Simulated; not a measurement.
Take AlAs in the zinc blende structure (space group F-43m, No. 216; a = 5.728 Å) as the base.

The other end (x = 1) is InAs in the zinc blende structure (space group F-43m, No. 216): 29.59 Å³/atom, gap zero.

Method: PBE, no spin-orbit coupling.

Base values:

- Electron mass = 0.90 mₑ along k, 0.24 mₑ across (at X)

The change: In replaces 33.3 % of the Al, ordered in a cell of 6 atoms (starting symmetry I-4m2) and fully relaxed.

Tabulated Pauling electronegativity and covalent radius: Al 1.61, 1.21 Å; In 1.78, 1.42 Å.

Starting cell:

```
CELL_PARAMETERS angstrom
      0.00000    -2.94452    -2.94452
      0.00000    -2.94452     2.94452
     -8.83357     2.94452     0.00000
ATOMIC_POSITIONS crystal
  As 0.25000 0.75000 0.50000
  As 0.58333 0.08333 0.16667
  As 0.91667 0.41667 0.83333
  In 0.00000 0.00000 0.00000
  Al 0.33333 0.33333 0.66667
  Al 0.66667 0.66667 0.33333
```

Question: How does this affect the mixing energy?

Answer: The mixing energy comes out as +0.01 eV/atom (to 0.01 eV only: unlike meshes or grids).

Question: How does this affect the electron mass?

Answer: The electron mass becomes 0.070 mₑ along c, 0.058 mₑ across (at Γ) (base: 0.90 mₑ along k, 0.24 mₑ across (at X)).

Each cell is one ordered arrangement of few atoms, which overstates ordering effects compared with a random alloy. Masses are band curvatures over ±0.01 Å⁻¹ around the edge. Along k means along the line from Γ to the band edge. Whether these cells are dynamically stable was not tested. All final runs are without spin polarisation. A zero or small gap of InAs can be the functional's error rather than a property of the material.
